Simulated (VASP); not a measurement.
## IrO2: energy against strain

IrO2 (rutile, P4_2/mnm, 10.960 Å³/atom and stress up to 0.28 GPa in the relaxed cell, c along z) under a strain ε along c (axis z), the other axes held. PBE in VASP (plane waves, PAW), 600 eV, 10×10×14 Γ-centred mesh, Methfessel-Paxton smearing 0.10 eV; ions are relaxed, or left where forces stay under 0.02 eV/Å, within the symmetry of each cell.

Here s stands for strain and y for E less E0.

```csv
strain (%),E less E0 (meV/atom)
-2.50,?
-1.50,5.19
-1.00,2.40
0.00,0.00
0.50,0.34
1.50,4.09
```

### Question
Using a parabola, estimate the missing y at s = -2.50 from the other rows, showing the fit.

### Answer
Least squares gives y = -0.003 - 0.3613·s + 2.0620·s². Residuals (row less fit): 0.012, -0.020, 0.003, 0.008, -0.005; standard error 0.018 (degrees of freedom: 2). Twice the quadratic coefficient over the volume, 2 × 2.0620 meV × 10⁴ × 0.1602 / 10.960 Å³, is the elastic constant C33 = about 600 GPa. At the withheld row, y = -0.003 - 0.3613 × (-2.5) + 2.0620 × (-2.5)² = 13.788 meV/atom. The calculation gives 14.05 meV/atom, 0.262 meV/atom above the prediction (1.9 % of the range of y in the table). The row lies outside the fitted rows, so this is an extrapolation. From the scatter of the fitted rows alone, a prediction at this place has a standard error of 0.049 meV/atom, so the miss is 5.3 times that.

A polynomial of degree 3 through the 9 other runs of the series gives 14.07 there, so most of the miss is curvature that the fit leaves out. In a metal these values are sensitive to mesh and smearing; energies are taken to zero smearing, stresses follow the free energy. The runs aren't spin-polarised. Spin-orbit coupling is left out, which can shift these values for the heavy elements here. Rows are the converged runs of the series near zero and its far end, less any whose ions stayed unrelaxed beside relaxed ones; series whose fitted rows scatter by over a few per cent of the range, as at a crossing or softening among them, aren't shown in this form. Most that stay on the fit to the last digits aren't either.
